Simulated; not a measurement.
Take HgTe in the zinc blende structure (space group F-43m, No. 216) as the base.

```yaml
crystal:
  lattice:
    - [0.00000, 3.28640, 3.28640]
    - [3.28640, 0.00000, 3.28640]
    - [3.28640, 3.28640, 0.00000]
  atoms:
    - { symbol: Te, position: [0.75000, 0.75000, 0.75000] }
    - { symbol: Hg, position: [0.00000, 0.00000, 0.00000] }
```

Computed with DFT with r2SCAN, PAW potentials and a 500 eV plane-wave cutoff, no spin-orbit coupling.

One change was made to it. Results:

```tsv
quantity	base	after
band gap	zero	0.37 eV
volume per atom	35.49 Å³	25.60 Å³
```

**Question.** Which change produced these results?
A. pressure 4.5 GPa
B. pressure 30 GPa
C. pressure 9 GPa
D. pressure 0.9 GPa
E. pressure −1 GPa

**Answer.** B, pressure 30 GPa. For comparison, the band gap in the other runs: pressure −1 GPa gives zero; pressure 4.5 GPa gives zero; pressure 9 GPa gives zero; pressure 0.9 GPa gives zero.

Spin-orbit coupling, missing from the scalar runs, can matter with Hg and Te. Load acts through the strain it causes; cell and atoms are relaxed under it. No phonon test of stability was made. Tetrahedral semiconductors of this kind turn to denser phases somewhere between about 1 and 50 GPa; those were not computed. HgTe leaves zinc blende far below 30 GPa, so the cell at that pressure, and its gap, are hypothetical. All final runs are without spin polarisation. The zero gap of the base is no artefact of the functional: zinc blende HgTe is a semimetal with an inverted band order in experiment too.
